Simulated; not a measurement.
Consider Ag in the fcc (Cu type) structure (space group Fm-3m, No. 225; a = 4.148 Å; relaxed with 0.1 eV smearing). Axes: x, y, z lie along the cube axes.

All numbers come from plane-wave PAW DFT at the PBE level (unnamed code 420 eV), no SOC.

The change: uniaxial strain ε_xx = +4.92 %, all other strain components held at zero; the atoms relax in the strained cell.

Predict the stress tensor and what it implies for the stiffness.

Stress of the strained cell less that of the base (GPa, compression positive):
```
   -4.6     0.0     0.0
    0.0    -3.3     0.0
    0.0     0.0    -3.3
```

Then −Δσ_ii/ε with ε = 0.0492 gives secant stiffness values (nonlinear terms included at this strain): C11 ≈ 94 GPa, C12 ≈ 67 GPa and C13 ≈ 67 GPa.

As a check, the harmonic strain energy −½ V₀ Δσ:ε is 13 meV/atom; the computed energy rise is 13 meV/atom.

Stability against distortions was not tested.
